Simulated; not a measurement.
# CdTe: element substitutions

Start from CdTe in the zinc blende structure (space group F-43m, No. 216; a = 6.490 Å).

Each row replaces one element on all its sites; cell and atoms are relaxed.

Levels (PAW, earlier PAW set): PBEsol (420 eV, scalar-relativistic without spin-orbit coupling); r2SCAN (500 eV, no SOC); PBEsol+SOC (420 eV, but 600 eV for CdPt; with spin-orbit coupling).

Band gaps by level, all at the geometries relaxed with PBEsol:

```tsv
case	PBEsol	r2SCAN	PBEsol+SOC
base	0.65 eV	1.26 eV	0.38 eV
Te → Se	0.48 eV	(withheld)	(withheld)
Te → Pt	zero	zero	zero
Te → Cr	zero	zero	–
```

**Question.** Some entries are withheld; estimate them.

**Answer.** 
- Te → Se, r2SCAN: 1.09 eV
- Te → Se, PBEsol+SOC: 0.36 eV

The magnetic state is the one reached from the starting moments; the real material's order can differ, and small cells can't hold many antiferromagnetic ones. Single points use the geometry relaxed with PBEsol. Differences between runs with and without spin-orbit coupling are approximate. With Pt and Te present, leaving out spin-orbit coupling can change the band edges. Stability against distortions was not tested. As relaxed here, CdPt and CrCd are hypothetical phases, not in the database extracts checked. Spin-polarised in the final run: PBEsol CrCd and r2SCAN CrCd; the other scalar runs are not.
